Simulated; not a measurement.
**C: response to strain**

The parent structure is C in the diamond structure (space group Fd-3m, No. 227; a = 3.560 Å). Axes: x, y, z lie along the cube axes.

Strains are applied to the cell and any free atomic positions relax; under biaxial strain the out-of-plane vector relaxes too.

Method: r2SCAN/PAW, without spin-orbit coupling.

Candidates:
(a) biaxial strain +2.00 %, plane normal [001], relaxed out of plane
(b) biaxial strain +0.50 %, plane normal [001], relaxed out of plane
(c) biaxial strain +1.50 %, plane normal [001], relaxed out of plane
(d) biaxial strain +3.00 %, plane normal [001], relaxed out of plane
(e) biaxial strain +1.00 %, plane normal [001], relaxed out of plane

Notes on the quantities. energy relative to the base: free energy F.

Order them by energy relative to the base, lowest first.

(b) biaxial strain +0.50 %, plane normal [001], relaxed out of plane (+1.0 meV/atom), (e) biaxial strain +1.00 %, plane normal [001], relaxed out of plane (+4.2 meV/atom), (c) biaxial strain +1.50 %, plane normal [001], relaxed out of plane (+9.3 meV/atom), (a) biaxial strain +2.00 %, plane normal [001], relaxed out of plane (+16 meV/atom), (d) biaxial strain +3.00 %, plane normal [001], relaxed out of plane (+36 meV/atom)

Whether these cells are dynamically stable was not tested.
